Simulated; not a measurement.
Start of a relaxation of cubic KMgF3 (0 0 1) on cubic KTaO3 (0 0 1) (film strained to the substrate, faces as cut), prepared with a machine-learned potential:

```
CELL_PARAMETERS angstrom
      4.02460     0.00000     0.00000
      0.00000     4.02460     0.00000
      0.00000     0.00000    24.75383
ATOMIC_POSITIONS crystal
  K  0.97411 0.02589 0.12596
  Ta 0.46913 0.53087 0.04613
  O  0.96873 0.53113 0.04037
  O  0.46886 0.03127 0.04037
  O  0.47169 0.52831 0.12334
  K  0.97808 0.02192 0.28853
  Ta 0.47758 0.52242 0.20801
  O  0.97429 0.52486 0.20609
  O  0.47515 0.02571 0.20609
  O  0.47564 0.52436 0.28853
  K  0.97411 0.02589 0.45109
  Ta 0.47758 0.52242 0.36905
  O  0.97429 0.52486 0.37096
  O  0.47515 0.02571 0.37096
  O  0.47169 0.52831 0.45371
  Ta 0.46913 0.53087 0.53092
  O  0.96873 0.53113 0.53668
  O  0.46886 0.03127 0.53668
  K  0.96036 0.03964 0.62304
  Mg 0.45573 0.54427 0.70527
  F  0.95574 0.54489 0.70285
  F  0.45511 0.04426 0.70285
  F  0.46288 0.53711 0.61840
  K  0.95364 0.04636 0.78853
  Mg 0.45573 0.54427 0.87178
  F  0.95574 0.54489 0.87420
  F  0.45511 0.04426 0.87420
  F  0.45390 0.54609 0.78853
  K  0.96036 0.03964 0.95401
  F  0.46288 0.53711 0.95866
```

Method: PBE (plane waves to 420 eV, PAW). No spin–orbit coupling; the runs are not spin-polarised. Its k-point mesh 6×6×1, Fermi–Dirac width 0.05 eV.

Held fixed: cell quantities a, b, gamma; free forces relaxed under 0.04 eV/Å.

Q: What does it relax into, and how much energy is released?

A: The energy falls by 0.210 eV, and the end has space group P4/mmm.

```
CELL_PARAMETERS angstrom
      4.02460     0.00000     0.00000
      0.00000     4.02460     0.00000
      0.00000     0.00000    24.65111
ATOMIC_POSITIONS crystal
  K  0.96670 0.03330 0.12558
  Ta 0.46668 0.53332 0.04516
  O  0.96671 0.53330 0.03769
  O  0.46670 0.03329 0.03769
  O  0.46671 0.53329 0.12136
  K  0.96672 0.03328 0.28853
  Ta 0.46672 0.53328 0.20812
  O  0.96670 0.53330 0.20576
  O  0.46670 0.03330 0.20576
  O  0.46670 0.53330 0.28853
  K  0.96670 0.03330 0.45147
  Ta 0.46672 0.53328 0.36893
  O  0.96670 0.53330 0.37129
  O  0.46670 0.03330 0.37129
  O  0.46671 0.53329 0.45569
  Ta 0.46668 0.53332 0.53189
  O  0.96671 0.53330 0.53936
  O  0.46670 0.03329 0.53936
  K  0.96664 0.03336 0.62196
  Mg 0.46660 0.53340 0.70606
  F  0.96660 0.53341 0.70578
  F  0.46659 0.03340 0.70578
  F  0.46667 0.53333 0.62242
  K  0.96658 0.03342 0.78853
  Mg 0.46660 0.53340 0.87099
  F  0.96660 0.53341 0.87127
  F  0.46659 0.03340 0.87127
  F  0.46658 0.53342 0.78853
  K  0.96664 0.03336 0.95509
  F  0.46667 0.53333 0.95463
```
